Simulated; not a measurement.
Band offset of AlP/GaAs (111) on GaAs by the potential line-up, from a (111) superlattice of 8 double layers of AlP and 4 of GaAs (both in the zinc blende type), in-plane lattice that of GaAs; the cell holds Al8P8Ga4As4. Offsets are the edge of GaAs less that of AlP.

Levels used, each named beside its values: PBE (plane waves to 420 eV, PAW); HSE06 (plane waves to 420 eV, PAW). Geometries and values that name no level are of the first. No spin–orbit coupling; PBE gaps are too small against experiment. Its k-point mesh 9×9×1, Fermi–Dirac width 0.01 eV. HSE06 ran on meshes of its own (6×6×2); its edges and gaps are taken over the mesh and over extra points off it, mostly where PBE has its edges.

| quantity (eV) | AlP | GaAs |
|---|---|---|
| valence edge over the bulk's mean potential (HSE06) | 2.008 | 1.192 |
| conduction edge over the same (HSE06) | 4.072 | 2.192 |

In the superlattice the mean electrostatic potential energy in GaAs lies +1.478 eV against that in AlP (PBE).

Work out the offsets and the type of alignment.

Valence: 1.192 − (2.008) + (+1.478) = +0.66 eV. Conduction: 2.192 − (4.072) + (+1.478) = -0.40 eV. The junction is type I (straddling).
